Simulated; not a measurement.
Start from Li in the bcc (W type) structure (space group Im-3m, No. 229).

```xyz
1
Lattice="-1.7176 1.7176 1.7176 1.7176 -1.7176 1.7176 1.7176 1.7176 -1.7176" Properties=species:S:1:pos:R:3 pbc="T T T"
Li     0.0000     0.0000     0.0000
```

The other end (x = 1) is Na in the bcc (W type) structure (space group Im-3m, No. 229): 36.91 Å³/atom, gap zero.

The values are results of plane-wave PAW DFT at the PBE level (unnamed code 420 eV), spin-orbit coupling left out, not measurements.

It is then changed as follows: Na replaces 33.3 % of the Li, ordered in a cell of 3 atoms (starting symmetry I4/mmm) and fully relaxed.

Starting cell:

```
CELL_PARAMETERS angstrom
      0.00000    -3.72372     0.00000
      0.00000     0.00000    -3.72372
      5.58558     1.86186     1.86186
ATOMIC_POSITIONS crystal
  Li 0.00000 0.00000 0.00000
  Li 0.33333 0.33333 0.66667
  Na 0.66667 0.66667 0.33333
```

**Question.** What happens to the deviation of the volume from the linear and mixing energy?

**Answer.** The deviation of the volume from the linear (Vegard-type) interpolation amounts to -0.9 %; the mixing energy comes out as +0.04 eV/atom (to 0.01 eV only: unlike meshes or grids).

Each cell is one ordered arrangement of few atoms, which overstates ordering effects compared with a random alloy. Stability against distortions was not tested. Under x(Na) = 0.333, 3 atoms, I4/mmm the cell changed shape so far that it is another structure.
